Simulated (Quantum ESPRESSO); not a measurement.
A working Quantum ESPRESSO input for Te₂Rh (P-3m1, 3 atoms in the cell) (DFT, PBEsol, plane waves, GBRV 1.5 ultrasoft (PBESOL) pseudopotentials):

```fortran
&CONTROL
 calculation = 'scf'
 prefix = 'pwscf'
 outdir = './work'
 pseudo_dir = './'
 tprnfor = .true.
 tstress = .true.
/
&SYSTEM
 ibrav = 0
 nat = 3
 ntyp = 2
 ecutwfc = 40
 ecutrho = 320
 occupations = 'smearing'
 smearing = 'methfessel-paxton'
 degauss = 0.0099958
/
&ELECTRONS
 conv_thr = 1.0e-11
/
ATOMIC_SPECIES
Te   127.6000  te_pbesol_v1.uspp.F.UPF
Rh   102.9055  rh_pbesol_v1.4.uspp.F.UPF
ATOMIC_POSITIONS {angstrom}
Te    0.0000000000    2.2733974237    1.3708634208
Te    1.9688199218    1.1366987118    4.1416965792
Rh    0.0000000000    0.0000000000    0.0000000000
K_POINTS {automatic}
8 8 5  0 0 0
CELL_PARAMETERS {angstrom}
   3.9376398436     0.0000000000     0.0000000000
  -1.9688199218     3.4100961355     0.0000000000
   0.0000000000     0.0000000000     5.5125600000
```

The run converged in 12 iterations: free energy E − TS -3049.1289 eV; Fermi level (on the code's own zero) 9.42 eV; pressure -2.14 GPa; largest force (vector length) 0.121 eV/Å. Each of these slips is then made, one at a time:

(1)
```diff
-Te   127.6000  te_pbesol_v1.uspp.F.UPF
+Te   127.6000  te_pbe_v1.uspp.F.UPF
```

(2)
```diff
- nat = 3
+ nat = 2
```

Predict the outcome of each change.


(1) Potentials made for another functional. The program stopped before any SCF iteration.
```
Error in routine set_dft_from_name (4):
conflicting values for igcx
```

(2) An atom count that does not match the list of atoms. The run converged in 9 iterations without an error; against the sound input the pressure goes from -2.14 to -9.44 GPa and the largest force goes from 0.121 to 0.047 eV/Å. The full log also holds: “Warning: card RH    0.0000000000    0.0000000000    0.0000000000 ignored” and “c_bands:  1 eigenvalues not converged”.

The starting cell comes from a database of computed structures (which also holds hypothetical and non-ambient phases and stackings), without a prior relaxation at this level. Spin-orbit coupling is off. Spin polarisation is off; with an odd number of electrons in the cell that forces a metal, and a magnetic state may lie lower.

Left out of this page: 4 runs of the series outside the window shown, repeating another row's setting, or not comparable.
